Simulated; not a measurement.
# PbO: response to strain

The parent structure is PbO (space group P4/nmm, No. 129; a = 3.970 Å, c = 4.705 Å). Axes: x, y, z lie along a, b, c of the conventional cell.

Strains are applied to the cell and any free atomic positions relax.

The values are results of PBEsol-D3(BJ), without spin-orbit coupling, not measurements.

Notes on the quantities. pressure: mean of the normal stresses, compression positive; energy relative to the base: free energy F.

```
case                             pressure  energy relative to the base  band gap  smallest direct gap  volume per atom
------------------------------  ---------  ---------------------------  --------  -------------------  ---------------
base                             0.00 GPa                   0 meV/atom   0.90 eV              1.97 eV         18.54 Å³
uniaxial strain ε_zz = +0.60 %  -0.16 GPa                +0.1 meV/atom   0.92 eV              1.99 eV         18.65 Å³
uniaxial strain ε_zz = +1.20 %  -0.30 GPa                +0.3 meV/atom   0.93 eV              2.00 eV         18.76 Å³
uniaxial strain ε_zz = +1.80 %  -0.45 GPa                +0.6 meV/atom   0.95 eV              2.02 eV         18.87 Å³
```

With Pb present, leaving out spin-orbit coupling can change the band edges. Stability against distortions was not tested.
